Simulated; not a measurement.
Start from WC (space group P-6m2, No. 187; a = 2.9127 Å, c = 2.8354 Å; relaxed with 0.1 eV smearing). Axes: x lies along a and z along c of the hexagonal cell.

Calculations: DFT with r2SCAN, PAW potentials and a 500 eV plane-wave cutoff, no spin-orbit coupling.

Strains are applied to the cell and any free atomic positions relax; under stress the whole cell relaxes.

One change was made to it. Results:

```tsv
quantity	base	after
shortest interatomic distance	2.199 Å	2.199 Å
band gap	zero	zero
energy relative to the base (free energy F)	0 meV/atom	0.0 meV/atom
```

Task: Name the change that was made.
A) isotropic strain −0.52 %
B) uniaxial stress, 0.5 GPa compression along z
C) isotropic strain +2.58 %
D) uniaxial strain ε_xx = +5.48 %
E) uniaxial strain ε_xx = +2.72 %

Result: B, uniaxial stress, 0.5 GPa compression along z. For comparison, the energy relative to the base in the other runs: isotropic strain +2.58 % gives +73 meV/atom; isotropic strain −0.52 % gives +3.3 meV/atom; uniaxial strain ε_xx = +2.72 % gives +17 meV/atom; uniaxial strain ε_xx = +5.48 % gives +63 meV/atom.

Beyond what the load breaks, stability against distortions was not tested. The final runs are not spin-polarised.
